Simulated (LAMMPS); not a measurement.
Atomistic model of a symmetric tilt boundary about [001] in Cu (fcc), boundary plane (750) of one grain on (7-50) of the other.

All values are model results, not measurements: classical force field (static), pair style eam, the elements' _smf7.eam files (smf7), run in LAMMPS.

| Quantity | Result |
|---|---|
| boundary energy (lowest found) | 0.702 J/m² |
| excess volume | 0.21 Å |
| Σ | 37 |
| rotation about the axis | 71.08 ° |
| disorientation (full cubic symmetry) | 18.92 ° |
| largest excess energy of an atom | 0.28 eV |
| lattice constant at 0 K | 3.615 Å |
| cost | about 40 core-seconds (a rough figure) |

Potential: the _smf7.eam files of the LAMMPS distribution; the Cu file's header cites Foiles, Phys Rev B 32, 7685 (1985).
